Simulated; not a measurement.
Start from MoTe2 (space group P6_3/mmc, No. 194; a = 3.497 Å, c = 13.696 Å; layered, stacked along the Cartesian z axis). Axes: x lies along a and z along c of the hexagonal cell.

Computed with PBE-D3(BJ)/PAW, no spin-orbit coupling.

For the base:

| Quantity | Value |
|---|---|
| Smallest direct gap | 1.03 eV |

One thing is altered: biaxial strain +1.20 %, plane normal [001], relaxed out of plane (Cartesian); in-plane vectors clamped, the third vector and the atoms free.

Q: What does the calculation give for the out-of-plane strain after the change?

A: The out-of-plane strain comes out as -0.56 %.

Q: How does this affect the smallest direct gap?

A: The smallest direct gap falls by 0.05 eV (1.03 eV → 0.98 eV).

Q: What does the calculation give for the in-plane stress after the change?

A: The mean in-plane stress (compression positive) amounts to -1.8 GPa.

With Te present, leaving out spin-orbit coupling can change the band edges. No phonon test of stability was made. The D3 term's C6 switches between coordination references near this geometry, which can add small steps to energies.
